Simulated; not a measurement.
Start of a relaxation of (Si)4/(ZnS)4 zinc blende (110) superlattice on Si:

```xyz
16
Lattice="3.8690 0.0000 0.0000 0.0000 5.4673 0.0000 0.0000 0.0000 15.4281" Properties=species:S:1:pos:R:3 pbc="T T T"
Si     0.0000     0.0000     0.0000
Si     1.9345     1.3668     0.0000
Si     1.9345     2.7337     1.9345
Si     0.0000     4.1005     1.9345
Si     0.0000     0.0000     3.8690
Si     1.9345     1.3668     3.8690
Si     1.9345     2.7337     5.8036
Si     0.0000     4.1005     5.8036
Zn     0.0000     0.0000     7.7321
S      1.9345     1.3668     7.7321
Zn     1.9345     2.7337     9.6546
S      0.0000     4.1005     9.6546
Zn     0.0000     0.0000    11.5771
S      1.9345     1.3668    11.5771
Zn     1.9345     2.7337    13.4996
S      0.0000     4.1005    13.4996
```

Computed with PBE (plane waves to 420 eV, PAW). No spin–orbit coupling. Its k-point mesh 6×5×2, Fermi–Dirac width 0.01 eV.

Held fixed: cell quantities a, b, angles; free forces relaxed under 0.02 eV/Å.

What does it relax into, and how much energy is released?

The energy falls by 0.356 eV, and the end has space group Pmn2_1, which the start had and the run cannot lower.

```xyz
16
Lattice="3.8690 0.0000 0.0000 0.0000 5.4673 0.0000 0.0000 0.0000 15.4435" Properties=species:S:1:pos:R:3 pbc="T T T"
Si     0.0000    -0.0971     0.0350
Si     1.9345     1.2533     0.0092
Si     1.9345     2.5425     1.9835
Si     0.0000     3.9018     1.8948
Si     0.0000    -0.1912     3.8258
Si     1.9345     1.1681     3.9146
Si     1.9345     2.6366     5.7743
Si     0.0000     3.9869     5.8001
Zn     0.0000     0.0253     7.6393
S      1.9345     1.5126     7.7295
Zn     1.9345     2.9613     9.6496
S      0.0000     4.3024     9.7064
Zn     0.0000     0.2277    11.6032
S      1.9345     1.5687    11.5464
Zn     1.9345     2.7590    13.6135
S      0.0000     4.2462    13.5233
```
